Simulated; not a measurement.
We look at the energy of one form of BP over another. The value is E(A) − E(B), in meV per atom.

A: BP (rock salt, Fm-3m), 2 atoms in the cell; this is a structure built by hand that this text hasn't matched to a measured one, k-point mesh 14×14×14 on the run's own vectors.
```xyz
2
Lattice="0.0000 2.1603 2.1603 2.1603 0.0000 2.1603 2.1603 2.1603 0.0000" Properties=species:S:1:pos:R:3 pbc="T T T"
B      0.0000     0.0000     0.0000
P      2.1603     2.1603     2.1603
```

B: BP (zinc blende, F-43m), 2 atoms in the cell, k-point mesh 14×14×14 on the run's own vectors.
```
BP
1.0
    0.00000     2.27409     2.27409
    2.27409     0.00000     2.27409
    2.27409     2.27409     0.00000
B P
1 1
Cartesian
  0.00000   0.00000   0.00000
  3.41113   3.41113   3.41113
```

Computed with an electronic-structure code (plane waves, PAW), the program's default PAW set, cutoff 420 eV. The structures are at rest with PBE. Neutral cells; Fermi-Dirac smearing of at most 0.05 eV in the solids, energies taken to zero width. A dispersion term (D3(BJ), or D4 for r2SCAN) was computed beside these levels and is taken off wherever the name lacks it. Static lattices, no vibrational contributions. No phonons were computed, so the higher form may be unstable once its symmetry is let go.

### Question
What value does PBE give?

### Answer
1062 meV/atom for A less B, so BP (zinc blende, F-43m) (B) lies lower.

The program is a code for electronic structure.
